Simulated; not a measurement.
Effective masses and thermopower of BP under load (space group R3m)

Here is the system:

```
BP
1.0
    0.05124     2.30532     2.30532
    2.30532     0.05124     2.30532
    2.30532     2.30532     0.05124
B P
1 1
Direct
  0.00081   0.00081   0.00081
  0.24919   0.24919   0.24919
```

Calculation: PBE with spin-orbit coupling, rigid bands (plane waves, PAW). Condition of this run: uniaxial stress along [111] of -12 GPa (compression positive) (the target of the relaxation). How the cell was made: cell and atoms relaxed with PBEsol, then loaded as said.

| Item | Result |
|---|---|
| band gap | 1.10 eV |
| electron conductivity mass (300 K, dilute) | 0.35 mₑ |
| hole conductivity mass (300 K, dilute) | 0.38 mₑ |
| effective density of states N_c (300 K) | 5.8e19 cm⁻³ |
| effective density of states N_v (300 K) | 1.4e19 cm⁻³ |
| density-of-states mass, electrons | 1.76 mₑ |
| density-of-states mass, holes | 0.67 mₑ |
| Seebeck coefficient, n-type 1e19 cm⁻³, 300 K | -365 μV/K |
| best n-type power factor at 300 K for τ = 10 fs (best axis; densities from 1e16 to 1e21 cm⁻³ tried, whether or not they can be reached) | 24 μW/(cm·K²) at 1e20 cm⁻³ |
| Seebeck coefficient, p-type 1e19 cm⁻³, 300 K | 279 μV/K |

Rigid bands; masses and Seebeck coefficients take one relaxation time τ for all states and one kind of carrier; polarons and phonon drag are left out. Geometry: cell and atoms relaxed with PBEsol.
